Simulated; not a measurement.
**corundum (0 0 1) on alpha quartz (0 0 1) (film strained to the substrate, started from cuts of the bulks and a machine-learned relaxation; nearly gapless without spin, with 0.02 eV by band count on the mesh, less than the smearing width; slabs Si8O18 and Al12O18, which can lie off the formulas)**

A periodic stack without vacuum, corundum (0 0 1) on alpha quartz (0 0 1) (film strained to the substrate, started from cuts of the bulks and a machine-learned relaxation; nearly gapless without spin, with 0.02 eV by band count on the mesh, less than the smearing width; slabs Si8O18 and Al12O18, which can lie off the formulas): substrate slab Si8O18, film Al12O18, surface cells [[1, 0], [0, 1]] and [[1, 0], [0, 1]], film strained by +4.4 and +4.4 %, outermost planes O/O and Al/Al as cut, which need not be the usual terminations and can put a slab off its formula.

The start was prepared with a machine-learned potential, and the result is one local minimum, relaxed without spin polarisation, with the in-plane cell held and forces under 0.04 eV/Å in that state; the film can end far from its bulk form.

Method: PBE (plane waves to 420 eV, PAW). Scalar-relativistic, without spin–orbit coupling; PBE gaps are too small against experiment. Its k-point mesh 5×5×1, Fermi–Dirac width 0.05 eV.

The interface area is 21.8 Å², the period comes out as 30.01 Å and the heights between the nearest atoms of the two slabs at the two interfaces is 0.51 and 1.75 Å. The Al–O contacts across the interfaces within 1.22 times the sum of covalent radii is 3, mean 1.81 Å and the O–O contacts across the interfaces within 1.22 times the sum of covalent radii comes out as 1, mean 1.48 Å. Spin polarisation at this geometry gives a moment of 1.9 μB per cell and lowers the energy by 0.39 eV, so the state without spin is not the ground state; with spin, forces of over 0.8 eV/Å appear, and the geometry would relax further. Without spin, the slope of the mean potential energy in the substrate is -3.9 MV/cm × e.

```yaml
crystal:
  lattice:
    - [5.02148, 0.00203, -0.02461]
    - [-2.51283, 4.33529, -0.32861]
    - [3.39570, -4.22750, 30.42039]
  atoms:
    - { symbol: Si, position: [0.93021, 0.32322, 0.06926] }
    - { symbol: Si, position: [0.41126, 0.57926, 0.18847] }
    - { symbol: Si, position: [0.35748, 0.96177, 0.12669] }
    - { symbol: O, position: [0.20248, 0.23100, 0.06198] }
    - { symbol: O, position: [0.46825, 0.86015, 0.16513] }
    - { symbol: O, position: [0.62631, 0.06440, 0.09018] }
    - { symbol: O, position: [0.87016, 0.32921, 0.01926] }
    - { symbol: O, position: [0.29413, 0.24928, 0.15179] }
    - { symbol: O, position: [0.03783, 0.66512, 0.10372] }
    - { symbol: Si, position: [0.89535, 0.62609, 0.24959] }
    - { symbol: Si, position: [0.40894, 0.85210, 0.37235] }
    - { symbol: Si, position: [0.37783, 0.24191, 0.31074] }
    - { symbol: O, position: [0.15032, 0.53008, 0.22673] }
    - { symbol: O, position: [0.48937, 0.13957, 0.34863] }
    - { symbol: O, position: [0.64219, 0.34505, 0.27336] }
    - { symbol: O, position: [0.73226, 0.67697, 0.21191] }
    - { symbol: O, position: [0.31829, 0.53253, 0.33468] }
    - { symbol: O, position: [0.05668, 0.95091, 0.28755] }
    - { symbol: Si, position: [0.90765, 0.91984, 0.43540] }
    - { symbol: Si, position: [0.43659, 0.42887, 0.49351] }
    - { symbol: O, position: [0.12448, 0.79301, 0.40611] }
    - { symbol: O, position: [0.47797, 0.16608, 0.50742] }
    - { symbol: O, position: [0.70470, 0.66488, 0.46602] }
    - { symbol: O, position: [0.70641, 0.95375, 0.40182] }
    - { symbol: O, position: [0.44182, 0.68841, 0.54329] }
    - { symbol: O, position: [0.11095, 0.27038, 0.46707] }
    - { symbol: Al, position: [0.82509, 0.72250, 0.62603] }
    - { symbol: Al, position: [0.45379, 0.08745, 0.56037] }
    - { symbol: Al, position: [0.09990, 0.34648, 0.61640] }
    - { symbol: Al, position: [0.48011, 0.14362, 0.68392] }
    - { symbol: O, position: [0.45313, 0.58013, 0.58321] }
    - { symbol: O, position: [0.09914, 0.98081, 0.58770] }
    - { symbol: O, position: [0.44759, 0.44138, 0.65681] }
    - { symbol: O, position: [0.14505, 0.73890, 0.65763] }
    - { symbol: O, position: [0.82783, 0.11595, 0.65789] }
    - { symbol: O, position: [0.80208, 0.34941, 0.58941] }
    - { symbol: Al, position: [0.49559, 0.28266, 0.77398] }
    - { symbol: Al, position: [0.15657, 0.51178, 0.70331] }
    - { symbol: Al, position: [0.82577, 0.92132, 0.75553] }
    - { symbol: Al, position: [0.16801, 0.69723, 0.82733] }
    - { symbol: O, position: [0.18609, 0.21448, 0.72860] }
    - { symbol: O, position: [0.79309, 0.51752, 0.72862] }
    - { symbol: O, position: [0.13471, 0.98840, 0.79998] }
    - { symbol: O, position: [0.83292, 0.29405, 0.79992] }
    - { symbol: O, position: [0.52649, 0.68447, 0.79995] }
    - { symbol: O, position: [0.48744, 0.91056, 0.72955] }
    - { symbol: Al, position: [0.17841, 0.83066, 0.91541] }
    - { symbol: Al, position: [0.83661, 0.05776, 0.84516] }
    - { symbol: Al, position: [0.51025, 0.48384, 0.90619] }
    - { symbol: Al, position: [0.85061, 0.23373, 0.96097] }
    - { symbol: O, position: [0.86581, 0.76271, 0.87115] }
    - { symbol: O, position: [0.47880, 0.07037, 0.87105] }
    - { symbol: O, position: [0.83802, 0.53659, 0.94078] }
    - { symbol: O, position: [0.51430, 0.86042, 0.94054] }
    - { symbol: O, position: [0.18918, 0.21007, 0.94007] }
    - { symbol: O, position: [0.17370, 0.45801, 0.87110] }
```
